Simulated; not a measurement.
The reference is BaTiO$_{3}$ (space group P4mm, No. 99; a = 3.973 Å, c = 4.112 Å). Axes: x, y, z lie along a, b, c of the conventional cell.

The values are results of an electronic-structure code, r2SCAN, PAW, cutoff 500 eV, no spin-orbit coupling, earlier PAW set, not measurements.

Before the change:

| Quantity | Result |
|---|---|
| Band gap | 2.23 eV |
| Shortest interatomic distance | 1.822 Å |

Modification: tensile biaxial strain of 2.06 % in the plane normal to [001], as in epitaxy on a mismatched substrate; the out-of-plane cell vector and the atoms relax.

Question: How does this affect the band gap, shortest interatomic distance and out-of-plane strain?

Answer: The band gap shrinks by 0.066 eV (2.23 eV → 2.17 eV); the shortest interatomic distance goes up by 0.0116 Å (1.822 Å → 1.833 Å); the out-of-plane strain comes out as -2.51 %.

The strained cell kept the P4mm symmetry, so its polarisation stayed along [001]. Tensile strain favours polarisation in the plane, so a real film may take another structure, with another gap and out-of-plane strain. Whether these cells are dynamically stable was not tested. The final runs are not spin-polarised.
